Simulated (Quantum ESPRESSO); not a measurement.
# A short convergence ladder for BaO2 (I4/mmm, 3 atoms in the cell)

```yaml
crystal:
  lattice:
    - [-1.92860, 1.92860, 3.46635]
    - [1.92860, -1.92860, 3.46635]
    - [1.92860, 1.92860, -3.46635]
  atoms:
    - { symbol: Ba, position: [0.00000, 0.00000, 0.00000] }
    - { symbol: O, position: [0.39166, 0.39166, 0.00000] }
    - { symbol: O, position: [0.60834, 0.60834, 0.00000] }
```

Base method: LDA (PW92), PseudoDojo standard norm-conserving (LDA) pseudopotentials (plane waves; Quantum ESPRESSO).

Base settings: ecutwfc = 85 Ry; occupations = smearing; smearing = fd; degauss = 0.000734986 Ry; potentials = {Ba: Ba.upf, O: O.upf}; K_POINTS = automatic 5 5 5 0 0 0; conv_thr = 1e-10 Ry.

Core times come from one kind of shared machine, to one figure; runs under 30 s give none.

**Zone-centre phonons against the cutoff**

In this ladder: occupations = fixed; smearing = default; degauss = default; nbnd = 15; ph.x.tr2_ph = 1e-14; ph.x.fildyn = dyn.G; ph.x.epsil = true; dynmat.x.fildyn = dyn.G; dynmat.x.asr = crystal.

The mesh stays at the base's, so the ladder's end is converged at best in this setting alone.

Frequencies are those of the unrelaxed cell, without the LO-TO term of polar crystals.

Only quantities that move along the ladder and can be compared are tabulated.

```tsv
ecutwfc	highest zone-centre frequency (cm⁻¹)	lowest optical frequency (cm⁻¹)	largest Born charge (mean of the diagonal) (e)	mean ε∞	core time / last (rough)
42 Ry	974.5	122.1	2.841	3.609	0.2
51 Ry	875.4	106.9	2.854	3.575	0.3
72 Ry	822.1	113.1	2.852	3.559	0.7
85 Ry	822.5	112.6	2.852	3.559	1
```

Coarsest ecutwfc that holds the highest zone-centre frequency within 5 cm⁻¹ of the last step, with all finer ones: 72 Ry; the step before is off by 53 cm⁻¹.

Coarsest ecutwfc that holds the mean ε∞ within 0.01 of the last step, with all finer ones: 72 Ry; the step before is off by 0.015.

Coarsest ecutwfc that holds the lowest optical frequency within 5 cm⁻¹ of the last step, with all finer ones: 72 Ry; the step before is off by 5.6 cm⁻¹.

On the base run: the starting cell comes from a database of computed structures (which also holds hypothetical and non-ambient phases and stackings), without a prior relaxation at this level. Its lattice was rescaled by up to half a per cent. In the base run, with a pressure of about -9 GPa the cell is away from its equilibrium volume at this level.
